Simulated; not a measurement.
## Pressure series in FeO

Take FeO in the rock salt structure (space group Fm-3m, No. 225; ferromagnetic) as the base.

```xyz
2
Lattice="0.0000 2.1229 2.1229 2.1229 0.0000 2.1229 2.1229 2.1229 0.0000" Properties=species:S:1:pos:R:3 pbc="T T T"
Fe     0.0000     0.0000     0.0000
O      2.1229     2.1229     2.1229
```

Cell and atoms are relaxed at each pressure.

All numbers come from DFT with PBEsol, PAW potentials and a 420 eV plane-wave cutoff, without spin-orbit coupling.

```tsv
pressure (GPa)	volume per atom (Å³/atom)
-2	9.661
0	9.567
0.3	9.554
0.7	9.536
1.5	9.499
3	9.434
5	9.350
7.5	?
10	9.149
```

Problem. Fit the third-order Birch–Murnaghan form P(V) = (3B₀/2)[(V₀/V)^(7/3) − (V₀/V)^(5/3)]·[1 + (3/4)(B₀′ − 4)((V₀/V)^(2/3) − 1)] (squares taken in P) to the rows shown and predict the withheld row.

Solution. Least squares on the printed values gives V₀ = 9.567 Å³/atom, B₀ = 209 GPa, B₀′ = 3.0; this predicts 9.247 Å³/atom, and the run gives 9.248 Å³/atom, in agreement.

Load acts through the strain it causes; cell and atoms are relaxed under it. Stability against distortions was not tested. Competing high-pressure phases were not computed. No Hubbard U is applied and the magnetic state is the run's own (FeO ferromagnetic); other magnetic orders, which need larger cells, were not tried and can change the gap. The base started in P-1 and relaxed to Fm-3m at this level. In its common phase, real FeO is an antiferromagnetic insulator at low temperature.
